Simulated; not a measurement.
Terminations of the (110) surface of silicon, measured from the surface 'H on every dangling bond'. Atoms come from or go to: B: alpha boron, Br: ½ Br2(g), C: graphite, Cl: ½ Cl2(g), Ge: germanium, H: ½ H2(g), N: ½ N2(g), Si: silicon. ΔE is the energy of forming the row's surface from that one (negative: more stable at these reservoirs); the vacuum level's shift is aligned on the shared bottom. No zero-point or thermal terms. These are constructed structures in small cells; real faces may alloy, dewet or reconstruct in larger ones, and not all known structures of the face are among them. Slabs of about 16 Å, Fermi-Dirac smearing of 0.025 eV. Bottom of the slabs: built like the top, H on every dangling bond, free. Relaxed from the named starts with such symmetry as they have, on meshes of like density; energies extrapolated to zero smearing; spin only where a row says so; no spin-orbit coupling, no U. Brackets mark spin-polarised runs, whose order is one that fits the cell. Where a second, spin-polarised start was run, the lower counts. In the two rows without caps, symmetry kept the two top Ge atoms level and no spin was tried, so a buckled surface may lie lower. A dash marks a value that is undefined for that row (no clear gap, or no work function of a gapped slab) or was not read reliably on its mesh.

Level of theory: PBE (plane waves to 420 eV, PAW).

```tsv
surface	atoms added per 1x1	ΔE per 1x1 (eV)	shift of the vacuum level (eV)	work function (eV)
Ge on the surface atoms and those under them, no caps	+4 Ge, -2 H, -4 Si	(withheld)	0.47	4.98
Cl on every dangling bond	+2 Cl, -2 H	-2.65	1.21	–
B on one of 2 atoms under the surface, Cl on every dangling bond (like top atoms buckled by 0.4 Å) [spin start, no net moment]	+1 B, +2 Cl, -2 H, -1 Si	-1.64	1.44	6.19
Br on every dangling bond	+2 Br, -2 H	(withheld)	0.79	–
Ge on the surface atoms and those under them, H on every dangling bond	+4 Ge, -4 Si	(withheld)	-0.06	–
Ge on all surface atoms, no caps	+2 Ge, -2 H, -2 Si	(withheld)	0.49	5.04
Ge on one of 2 surface atoms, H on every dangling bond	+1 Ge, -1 Si	0.18	-0.02	–
Ge on all atoms bonded under the surface atoms, H on every dangling bond	+2 Ge, -2 Si	0.12	-0.05	–
NH2 on every dangling bond	+2 H, +2 N	-2.16	-1.66	–
B on one of 2 atoms under the surface, H on every dangling bond [spin start, no net moment]	+1 B, -1 Si	1.36	0.84	5.58
Cl on 1 of 2 dangling bonds, none on a one-bond Si at depth 0.0 Å [spin, 1.0 μB a cell]	+1 Cl, -2 H	(withheld)	0.83	–
C on one of 2 surface atoms, Cl on every dangling bond	+1 C, +2 Cl, -2 H, -1 Si	-0.57	0.95	–
```

### Question
What belongs in the gaps?

### Answer

- Ge on the surface atoms and those under them, no caps, ΔE per 1x1 (eV): 1.79
- Br on every dangling bond, ΔE per 1x1 (eV): -1.49
- Ge on the surface atoms and those under them, H on every dangling bond, ΔE per 1x1 (eV): 0.47
- Ge on all surface atoms, no caps, ΔE per 1x1 (eV): 1.86
- Cl on 1 of 2 dangling bonds, none on a one-bond Si at depth 0.0 Å [spin, 1.0 μB a cell], ΔE per 1x1 (eV): -0.45
